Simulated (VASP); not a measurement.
# PbSe: energy against the displacement of an atom

PbSe (rock salt, Fm-3m, 28.371 Å³/atom and stress up to 0.09 GPa in the relaxed cell, cube axes along x, y and z) under a displacement u of the Se atom at (3.050, 3.050, 3.050) Å, one of 2 in the cell, and of all its periodic images, along (1, 1, 1). PBEsol in VASP (plane waves, PAW), 480 eV, 10×10×10 Γ-centred mesh, Gaussian smearing 0.05 eV; the cell and the other atoms are held.

Here q stands for square of the displacement and y for E less E0.

| square of the displacement (Å²) | E less E0 (meV/cell) |
|---|---|
| 0.0000 | 0.0 |
| 0.0004 | 0.1 |
| 0.0016 | 0.4 |
| 0.0049 | 1.3 |
| 0.0324 | ? |

The 4 complete rows are fitted with a straight line, y against q. Means: q 0.0017250, y 0.45. About the means, the sum of products is 0.0039450 and the sum of squares of q is 1.4827e-5; the slope is their ratio. Least squares gives y = -0.01 + 266·q. Residuals (row less fit): 0.01, 0.00, -0.02, 0.01; standard error 0.01 (degrees of freedom: 2). By symmetry the energy is the same for u and −u. Twice the slope, 0.532 eV/Å², is an effective stiffness of this zone-centre displacement over the fitted range; anharmonic terms already raise it above the harmonic force constant, by more than the scatter of the fit suggests.

### Question
Estimate the missing y (q = 0.0324); what did the run itself give?

### Answer
y = -0.01 + 266 × 0.0324 = 8.61 meV/cell. The calculation gives 11.9 meV/cell, 3.29 meV/cell above the prediction (27.6 % of the range of y in the table). The row lies outside the fitted rows, so this is an extrapolation. The scatter of the fitted rows lies at the last printed digit.

A polynomial of degree 2 through the 6 other runs of the series gives 12.2 there, so most of the miss is curvature that the fit leaves out. Spin-orbit coupling is left out, which can shift these values for the heavy elements here. Rows are the converged runs of the series near zero and its far end, less any whose ions stayed unrelaxed beside relaxed ones; series whose fitted rows scatter by over a few per cent of the range, as at a crossing or softening among them, aren't shown in this form. Most that stay on the fit to the last digits aren't either.
